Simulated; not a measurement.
Start of a relaxation of (Si)7/(GaP)7 zinc blende (110) superlattice on Si +2.0%:

```
CELL_PARAMETERS angstrom
      3.94642     0.00000     0.00000
      0.00000     5.57670     0.00000
      0.00000     0.00000    26.87247
ATOMIC_POSITIONS crystal
  Si 0.00000 0.00000 0.00000
  Si 0.50000 0.25000 0.00000
  Si 0.50000 0.50000 0.07098
  Si 0.00000 0.75000 0.07098
  Si 0.00000 0.00000 0.14196
  Si 0.50000 0.25000 0.14196
  Si 0.50000 0.50000 0.21294
  Si 0.00000 0.75000 0.21294
  Si 0.00000 0.00000 0.28392
  Si 0.50000 0.25000 0.28392
  Si 0.50000 0.50000 0.35491
  Si 0.00000 0.75000 0.35491
  Si 0.00000 0.00000 0.42589
  Si 0.50000 0.25000 0.42589
  Ga 0.50000 0.50000 0.49732
  P  0.00000 0.75000 0.49732
  Ga 0.00000 0.00000 0.56919
  P  0.50000 0.25000 0.56919
  Ga 0.50000 0.50000 0.64107
  P  0.00000 0.75000 0.64107
  Ga 0.00000 0.00000 0.71294
  P  0.50000 0.25000 0.71294
  Ga 0.50000 0.50000 0.78482
  P  0.00000 0.75000 0.78482
  Ga 0.00000 0.00000 0.85670
  P  0.50000 0.25000 0.85670
  Ga 0.50000 0.50000 0.92857
  P  0.00000 0.75000 0.92857
```

Method: PBE (plane waves to 420 eV, PAW). No spin–orbit coupling. Its k-point mesh 6×4×1, Fermi–Dirac width 0.01 eV.

Held fixed: cell quantities a, b, angles; free forces relaxed under 0.02 eV/Å.

**Question.** What does it relax into, and how much energy is released?

**Answer.** The energy falls by 0.159 eV, and the end has space group Pmm2, which the start had and the run cannot lower.

```
CELL_PARAMETERS angstrom
      3.94642     0.00000     0.00000
      0.00000     5.57670     0.00000
      0.00000     0.00000    26.96960
ATOMIC_POSITIONS crystal
  Si 0.00000 0.98958 0.99996
  Si 0.50000 0.23409 0.00002
  Si 0.50000 0.48212 0.07132
  Si 0.00000 0.72833 0.07025
  Si 0.00000 0.98350 0.14156
  Si 0.50000 0.23005 0.14214
  Si 0.50000 0.48324 0.21294
  Si 0.00000 0.72989 0.21294
  Si 0.00000 0.98350 0.28433
  Si 0.50000 0.23005 0.28374
  Si 0.50000 0.48212 0.35457
  Si 0.00000 0.72833 0.35563
  Si 0.00000 0.98958 0.42593
  Si 0.50000 0.23409 0.42587
  Ga 0.50000 0.50784 0.49611
  P  0.00000 0.76294 0.49734
  Ga 0.00000 0.02233 0.56907
  P  0.50000 0.26971 0.56984
  Ga 0.50000 0.52043 0.64141
  P  0.00000 0.76820 0.64087
  Ga 0.00000 0.02052 0.71294
  P  0.50000 0.26815 0.71294
  Ga 0.50000 0.52043 0.78448
  P  0.00000 0.76820 0.78501
  Ga 0.00000 0.02233 0.85681
  P  0.50000 0.26971 0.85605
  Ga 0.50000 0.50784 0.92977
  P  0.00000 0.76294 0.92854
```
